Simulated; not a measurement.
## Zone-centre phonon calculation of CuZn (P1, 2 atoms in the cell) at several settings

```
CuZn
1.0
    2.95000     0.00000     0.00000
    0.00000     2.95000     0.00000
    0.00000     0.00000     2.95000
Zn Cu
1 1
Cartesian
  1.45557   1.47005   1.43140
  0.01943   0.00495   0.04360
```

Base: PBE, harder PAW files (source: dft) run with an electronic-structure code. Its settings: basis.ecutwfc = 700 eV; kpoints.mp_grid.grid = 8 8 8; hamiltonian.xc = pbe; hamiltonian.pseudopotentials = {kind: paw, source: dft}; scf.occupations.method = methfessel_paxton; scf.occupations.width = 0.136 eV. Starting volume 12.84 Å³ per atom.

Each line gives the change from the base single point and the result:

- kpoints.mp_grid.grid: 8 8 8 → 4 4 4; phonons.method: default → dfpt: zone-centre frequencies (cm⁻¹; negative means imaginary) 0, 0, 0, 189, 194, 196.
- scf.convergence.dr2_threshold: default (1e-07 eV in the single point, 1e-11 eV in the phonon run above) → 0.0001 eV; phonons.method: default → dfpt: zone-centre frequencies (cm⁻¹; negative means imaginary) 0, 0, 0, 198, 204, 205.

The starting cell has typed, rounded lattice constants, without a prior relaxation at this level. Its atoms were displaced at random from the sites of space group no. 221. Spin polarisation is off.

Frequencies belong to this unrelaxed cell with its displaced atoms. CuZn is a metal, so there is no LO-TO splitting. The two rows differ in both k-mesh and SCF threshold.

Left out of this page: 1 run of the series outside the window shown, repeating another row's setting, or not comparable.

Keys are those of the program.
